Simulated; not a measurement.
Checking a run of the unnamed code on Na₂AlZnF₇ (Imma, 22 atoms in the cell). The aim is a self-consistent single point with DFT, LDA (PW92), plane waves, default PAW files made with PBE.

Input:

Unnamed-code input:
```yaml
# Na2AlZnF7
crystal:
  lattice:
    - [-3.47472500, 4.94457500, 3.59476300]
    - [3.47472500, -4.94457500, 3.59476300]
    - [3.47472500, 4.94457500, -3.59476300]
  atoms:
    - { symbol: F, position: [0.82140000, 0.61710000, 0.57110000] }
    - { symbol: F, position: [0.54600000, 0.25030000, 0.92890000] }
    - { symbol: F, position: [0.17860000, 0.74970000, 0.79570000] }
    - { symbol: F, position: [0.45400000, 0.38290000, 0.70430000] }
    - { symbol: F, position: [0.17860000, 0.38290000, 0.42890000] }
    - { symbol: F, position: [0.45400000, 0.74970000, 0.07110000] }
    - { symbol: F, position: [0.82140000, 0.25030000, 0.20430000] }
    - { symbol: F, position: [0.54600000, 0.61710000, 0.29570000] }
    - { symbol: Al, position: [0.50000000, 0.50000000, 0.00000000] }
    - { symbol: Al, position: [0.00000000, 0.50000000, 0.50000000] }
    - { symbol: Zn, position: [0.50000000, 0.50000000, 0.50000000] }
    - { symbol: Zn, position: [0.50000000, 0.00000000, 0.00000000] }
    - { symbol: F, position: [0.37990000, 0.12990000, 0.25000000] }
    - { symbol: F, position: [0.62010000, 0.87010000, 0.75000000] }
    - { symbol: F, position: [0.13900000, 0.72070000, 0.41830000] }
    - { symbol: F, position: [0.80240000, 0.72070000, 0.08170000] }
    - { symbol: F, position: [0.86100000, 0.27930000, 0.58170000] }
    - { symbol: F, position: [0.19760000, 0.27930000, 0.91830000] }
    - { symbol: Na, position: [0.00000000, 0.00000000, 0.50000000] }
    - { symbol: Na, position: [0.00000000, 0.50000000, 0.00000000] }
    - { symbol: Na, position: [0.00000000, 0.00000000, 0.00000000] }
    - { symbol: Na, position: [0.50000000, 0.00000000, 0.50000000] }
basis:
  ecutrho_ratio: 1
kpoints:
  mp_grid:
    grid: [4, 4, 4]
hamiltonian:
  xc: lda
  pseudopotentials:
    kind: paw
scf:
  occupations:
    method: gaussian
    width: 0.2 eV
output:
  forces: true
  eigenvalues: true
  stress: true
```

Log, with long lists cut:

```
WARN basis.ecutwfc = 420 eV, the default
WARN basis.ecutrho_ratio = 1 (ecutrho = 420 eV) is below the records' recommended cutoff
   [... lines left out ...]
Symmetry: 8 space group operations
Space group: Imma (ITA 74), of the structure as read, at distance tolerance 6.3e-5 Å
k-points: 18 of 64
PAW frozen core: F, regenerated for the run's functional, and the local potential with it
PAW frozen core: Al, regenerated for the run's functional, and the local potential with it
PAW frozen core: Zn, regenerated for the run's functional, and the local potential with it
PAW frozen core: Na, regenerated for the run's functional, and the local potential with it
Initial density: superposition of atomic densities (neutral atoms: chi_scale 0, normalization atom), corrected by the library's trained network
Initial wavefunctions: pseudopotential atomic-orbital guess
Eigensolver: davidson
Functional: x = slater, c = lda
SCF iter   1: F=—  HF=-24528.072159 eV  |F-HF|=—  |Δ(HF+E_count)|=         —  Δρ=1.73e-2  dr2=5.21e-1  ethr=1.77e-3  ⟨swp⟩=6.3  Hψ=8021  notcnv=0  defer=24
all-band conjugate gradients solve this SCF's bands
preconditioner: auto → Resta (q_TF=auto, 2.548 Å⁻¹)
   [... lines left out ...]
SCF iter   6: F=—  HF=-24527.898105 eV  |F-HF|=—  |Δ(HF+E_count)|=   4.25e-6  Δρ=3.95e-5  dr2=1.90e-6  ethr=9.70e-9  ⟨swp⟩=2.0  Hψ=2484  notcnv=0  defer=131
SCF iter   7: F=—  HF=-24527.898106 eV  |F-HF|=—  |Δ(HF+E_count)|=   7.79e-7  Δρ=2.23e-5  dr2=6.40e-7  ethr=1.16e-9  ⟨swp⟩=2.0  Hψ=2751  notcnv=0  defer=131
SCF iter   8: F=-24527.898105 eV  HF=-24527.898105 eV  |F-HF|=4.99e-9  |Δ(HF+E_count)|=   1.15e-7  Δρ=2.75e-6  dr2=1.06e-8  ethr=6.10e-11  ⟨swp⟩=9.7  Hψ=9618  notcnv=0
SCF 1 converged in 8 iterations: F = -24527.898105 eV  dr2 = 1.06e-8
Free energy (F): -24527.898105 eV
Internal energy: -24527.898105 eV  (E = F + TS)
E sigma→0 (E₀):  -24527.898105 eV
Fermi energy:    5.532320 eV
--- Forces (eV/Å), atoms counted from 1 ---
  atom   1  F      0.61014974    -0.23850426    -0.03430774
  atom   2  F     -0.61014974     0.23850426    -0.03430774
  atom   3  F      0.61014974     0.23850426     0.03430774
  atom   4  F     -0.61014974    -0.23850426     0.03430774
  atom   5  F     -0.61014974     0.23850426     0.03430774
  atom   6  F      0.61014974    -0.23850426     0.03430774
  atom   7  F     -0.61014974    -0.23850426    -0.03430774
  atom   8  F      0.61014974     0.23850426    -0.03430774
   [... lines left out ...]
  P = ⅓ Tr σ = 3.9720 GPa (39.720 kbar)
  The stress holds the Pulay correction, which leaves out the density cutoff's part. Without it, at fixed plane waves, as pw.x and ABINIT print it …
settings of this run that can trade accuracy for cost: basis.ecutrho_ratio < 4. Do not mix this run's numbers with those of runs without the same settings …
```

Is anything amiss in this input, and did it matter?

The run is not sound. The fault is a density cutoff or grid that is too coarse. The charge density holds wave vectors up to twice those of the orbitals (four times the energy cutoff), and augmentation charges need more still. To fix it, restore the density cutoff. The run converged in 8 iterations without an error; against the sound input the free energy goes down by 179 meV/atom, the pressure goes from 3.45 to 3.97 GPa, the largest force goes from 0.671 to 0.766 eV/Å and the gap on the mesh goes from 4.682 to 4.819 eV. The full log also holds (shortened here): “WARN basis.ecutrho_ratio = 1 (ecutrho = 420 eV) is below the records' recommended cutoff”. At a fixed set of plane waves, without the program's Pulay estimate, the pressure is 2.85 GPa against 2.47 GPa.

An input that runs soundly differs in these lines (not the only fix; some lines may just follow from the change or write a value another way):
```diff
-basis:
-  ecutrho_ratio: 1
```

With that input, the run converged in 8 iterations: free energy E − TS (on the zero of these files) -24523.9533 eV; top of the valence band (on the code's own zero) 3.17 eV; gap on the k-point mesh 4.68 eV; pressure 3.45 GPa; largest force (vector length) 0.671 eV/Å (DFT, LDA (PW92), plane waves, default PAW files made with PBE).

On the sound input: the starting cell comes from a database of published, mostly measured structures (it also holds non-ambient and calculated ones), without a prior relaxation at this level. Its lattice was rescaled by a random factor within 2.5 % of one. With a pressure of about 3 GPa the cell is away from its equilibrium volume at this level. The unnamed code's pressure includes its estimate of the finite-basis (Pulay) stress. Without the estimate this run gives 2.47 GPa.
